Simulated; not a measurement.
We look at the formation energy of NbRu (P4/mmm) from the elements. Reaction: Ru (hcp) + Nb (bcc) → NbRu (P4/mmm). Negative: the products are lower in energy. The value is per atom of the solid.

NbRu (P4/mmm), 2 atoms in the cell; this is a cell whose start was taken from, or built on, an entry of a structure database, and that this text hasn't matched to a measured one; spin state with PBE: run without spin, k-point mesh 16×16×14 on the run's own vectors.
```
NbRu
1.0
    3.05942     0.00000     0.00000
    0.00000     3.05942     0.00000
    0.00000     0.00000     3.41786
Nb Ru
1 1
Direct
  0.00000   0.00000   0.00000
  0.50000   0.50000   0.50000
```

Ru (hcp, P6₃/mmc), 2 atoms in the cell; spin state with PBE: run without spin, k-point mesh 30×30×14 on the run's own vectors. Conventional cell: a = 2.7219 Å, b = 2.7219 Å, c = 4.2939 Å, α = 90.00°, β = 90.00°, γ = 120.00°.

Nb (bcc, Im-3m), 1 atom in the cell; spin state with PBE: run without spin, k-point mesh 26×26×26 on the run's own vectors. Conventional cell: a = b = c = 3.312 Å, α = β = γ = 90.00°.

Computed with an electronic-structure code (plane waves, PAW), the program's default PAW set, cutoff 500 eV. The structures are at rest with PBE; other levels are single points on them. Neutral cells; Fermi-Dirac smearing of at most 0.10 eV in the solids, energies taken to zero width. The lattices are those relaxed with PBE, so at other levels the solids can be strained. A dispersion term (D3(BJ), or D4 for r2SCAN) was computed beside these levels and is taken off wherever the name lacks it. No zero-point or thermal terms.

Q: Give the value at the level r2SCAN.

A: -0.23 eV/atom, for Ru (hcp) + Nb (bcc) → NbRu (P4/mmm).

The program is a code for electronic structure.
